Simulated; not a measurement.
A 243-atom cell of N on the O site in alpha quartz, charge +1, off equilibrium (a step of a relaxation). Method: PBE, PAW (plane waves to 420 eV). Γ-point k-points, spin-polarised from a moment of 2 μB. The relaxation began from the geometry relaxed at the charge before, with small random moves.

```
243
Lattice="15.063 0.000 0.000 -7.532 13.045 0.000 0.000 0.000 16.529" Properties=species:S:1:pos:R:3 pbc="T T T"
Si    -1.226     1.976     1.803
Si     2.388     0.002     3.679
Si     1.319     2.276     0.015
N     -1.159     3.193     3.009
O      0.241     1.716     1.086
O      1.404     1.112     4.361
O      0.832     3.649     4.784
O      3.342     0.691     2.551
O      2.741     2.542     0.711
Si    -1.207     2.074     7.349
Si     2.395     0.005     9.184
Si     1.298     2.241     5.517
O     -1.078     3.238     8.479
O      0.242     1.796     6.649
O      1.440     1.106     9.891
O      0.831     3.657    10.307
O      3.334     0.697     8.048
O      2.746     2.549     6.216
Si    -1.191     2.072    12.857
Si     2.400    -0.002    14.680
Si     1.319     2.276    11.019
O     -1.075     3.242    13.986
O      0.243     1.806    12.148
O      1.452     1.129    15.370
O      0.807     3.653    15.839
O      3.355     0.688    13.553
O      2.757     2.554    11.722
Si    -3.705     6.425     1.852
Si    -0.124     4.371     3.699
Si    -1.204     6.627     0.003
O     -3.562     7.587     2.987
O     -2.261     6.145     1.113
O     -0.989     5.579     4.378
O     -1.692     8.065     4.840
O      0.833     5.026     2.506
O      0.244     6.898     0.693
Si    -3.701     6.425     7.349
Si    -0.118     4.347     9.182
Si    -1.187     6.687     5.527
O     -3.581     7.589     8.478
O     -2.261     6.169     6.640
O     -1.071     5.454     9.889
O     -1.677     8.007    10.313
O      0.817     5.037     8.036
O      0.240     6.960     6.256
Si    -3.708     6.425    12.851
Si    -0.124     4.345    14.696
Si    -1.190     6.627    11.021
O     -3.580     7.595    13.982
O     -2.265     6.158    12.148
O     -1.077     5.459    15.400
O     -1.692     8.004    15.822
O      0.833     5.037    13.573
O      0.251     6.889    11.726
Si    -6.219    10.768     1.835
Si    -2.631     8.724     3.677
Si    -3.705    10.981    -0.003
O     -6.089    11.933     2.972
O     -4.779    10.500     1.132
O     -3.592     9.836     4.360
O     -4.199    12.372     4.817
O     -1.675     9.392     2.541
O     -2.272    11.250     0.709
Si    -6.210    10.769     7.351
Si    -2.620     8.700     9.181
Si    -3.712    10.986     5.508
O     -6.088    11.929     8.481
O     -4.778    10.497     6.638
O     -3.575     9.807     9.891
O     -4.189    12.354    10.312
O     -1.674     9.393     8.056
O     -2.268    11.238     6.213
Si    -6.213    10.769    12.850
Si    -2.628     8.700    14.687
Si    -3.700    10.979    11.021
O     -6.084    11.936    13.979
O     -4.772    10.501    12.148
O     -3.580     9.812    15.400
O     -4.191    12.359    15.822
O     -1.681     9.396    13.563
O     -2.267    11.245    11.728
Si     3.824     2.072     1.843
Si     7.420    -0.001     3.680
Si     6.329     2.273     0.005
O      3.950     3.241     2.966
O      5.258     1.799     1.131
O      6.462     1.113     4.378
O      5.850     3.657     4.796
O      8.362     0.698     2.545
O      7.771     2.549     0.707
Si     3.819     2.081     7.345
Si     7.421     0.000     9.177
Si     6.336     2.278     5.513
O      3.946     3.245     8.471
O      5.260     1.809     6.635
O      6.464     1.116     9.882
O      5.852     3.663    10.310
O      8.364     0.694     8.051
O      7.776     2.543     6.213
Si     3.829     2.070    12.852
Si     7.415     0.009    14.690
Si     6.337     2.278    11.014
O      3.951     3.234    13.987
O      5.267     1.805    12.145
O      6.461     1.110    15.400
O      5.849     3.658    15.825
O      8.357     0.701    13.564
O      7.777     2.558    11.717
Si     1.316     6.427     1.826
Si     4.900     4.348     3.675
Si     3.830     6.627     0.000
O      1.430     7.577     2.970
O      2.755     6.155     1.132
O      3.948     5.457     4.381
O      3.336     8.009     4.803
O      5.843     5.045     2.543
O      5.266     6.899     0.703
Si     1.317     6.433     7.362
Si     4.905     4.351     9.181
Si     3.817     6.627     5.508
O      1.458     7.566     8.523
O      2.743     6.153     6.641
O      3.953     5.472     9.888
O      3.362     8.019    10.334
O      5.850     5.043     8.050
O      5.256     6.894     6.218
Si     1.316     6.415    12.863
Si     4.904     4.345    14.696
Si     3.832     6.623    11.027
O      1.443     7.581    13.989
O      2.758     6.154    12.154
O      3.951     5.458    15.395
O      3.339     8.008    15.821
O      5.854     5.040    13.570
O      5.275     6.886    11.731
Si    -1.191    10.777     1.836
Si     2.390     8.690     3.669
Si     1.313    10.979    -0.005
O     -1.063    11.939     2.964
O      0.242    10.502     1.127
O      1.442     9.811     4.374
O      0.833    12.358     4.806
O      3.332     9.369     2.529
O      2.752    11.247     0.705
Si    -1.196    10.773     7.345
Si     2.402     8.694     9.202
Si     1.317    10.966     5.507
O     -1.066    11.934     8.472
O      0.246    10.494     6.636
O      1.448     9.811     9.893
O      0.834    12.357    10.312
O      3.338     9.383     8.055
O      2.759    11.234     6.217
Si    -1.192    10.777    12.858
Si     2.394     8.700    14.689
Si     1.317    10.974    11.023
O     -1.069    11.935    13.994
O      0.246    10.509    12.154
O      1.442     9.807    15.398
O      0.838    12.358    15.819
O      3.335     9.383    13.557
O      2.758    11.245    11.721
Si     8.841     2.071     1.835
Si    12.425    -0.009     3.678
Si    11.343     2.269    -0.019
O      8.973     3.246     2.958
O     10.280     1.805     1.120
O     11.523     1.122     4.363
O     10.877     3.640     4.785
O     13.390     0.599     2.484
O     12.809     2.527     0.692
Si     8.855     2.066     7.338
Si    12.433    -0.008     9.183
Si    11.338     2.285     5.493
O      8.993     3.236     8.459
O     10.286     1.784     6.616
O     11.476     1.106     9.890
O     10.878     3.651    10.308
O     13.377     0.684     8.053
O     12.804     2.532     6.230
Si     8.844     2.079    12.852
Si    12.438    -0.005    14.684
Si    11.358     2.271    11.022
O      8.970     3.248    13.980
O     10.289     1.810    12.151
O     11.472     1.100    15.386
O     10.878     3.657    15.815
O     13.388     0.693    13.562
O     12.800     2.542    11.719
Si     6.335     6.421     1.838
Si     9.924     4.350     3.670
Si     8.854     6.633     0.010
O      6.464     7.590     2.965
O      7.775     6.154     1.136
O      8.971     5.465     4.376
O      8.359     8.006     4.804
O     10.894     5.060     2.547
O     10.287     6.909     0.723
Si     6.331     6.424     7.345
Si     9.939     4.344     9.176
Si     8.851     6.626     5.509
O      6.466     7.585     8.472
O      7.767     6.150     6.631
O      8.978     5.451     9.887
O      8.358     7.996    10.311
O     10.888     5.046     8.054
O     10.281     6.894     6.223
Si     6.346     6.414    12.861
Si     9.924     4.356    14.686
Si     8.851     6.615    11.014
O      6.469     7.583    13.989
O      7.780     6.146    12.149
O      8.980     5.465    15.409
O      8.363     8.012    15.830
O     10.874     5.045    13.564
O     10.287     6.895    11.722
Si     3.821    10.753     1.833
Si     7.415     8.697     3.677
Si     6.338    10.974     0.002
O      3.940    11.903     2.985
O      5.265    10.494     1.130
O      6.466     9.809     4.379
O      5.844    12.342     4.813
O      8.364     9.385     2.538
O      7.773    11.247     0.706
Si     3.827    10.760     7.346
Si     7.420     8.694     9.184
Si     6.338    10.968     5.519
O      3.950    11.925     8.485
O      5.269    10.485     6.651
O      6.462     9.806     9.882
O      5.846    12.353    10.319
O      8.367     9.384     8.051
O      7.773    11.240     6.224
Si     3.825    10.766    12.849
Si     7.423     8.696    14.697
Si     6.338    10.967    11.022
O      3.957    11.929    13.984
O      5.266    10.491    12.144
O      6.463     9.807    15.401
O      5.850    12.353    15.827
O      8.364     9.388    13.559
O      7.779    11.239    11.721
```

**Question.** Which atoms (counted from 1) feel the largest forces, and how much energy is released by the end of this relaxation?

**Answer.** 
| atom | Fx | Fy | Fz | size (eV/Å) |
|---|---|---|---|---|
| Si29 | 0.81 | 1.56 | -0.14 | 1.77 |
| O180 | -1.16 | 0.23 | -1.02 | 1.56 |
| Si174 | 1.15 | -0.68 | 0.71 | 1.52 |
| O33 | 0.18 | -1.22 | -0.79 | 1.46 |
Relaxation lowers the energy by 0.50 eV.
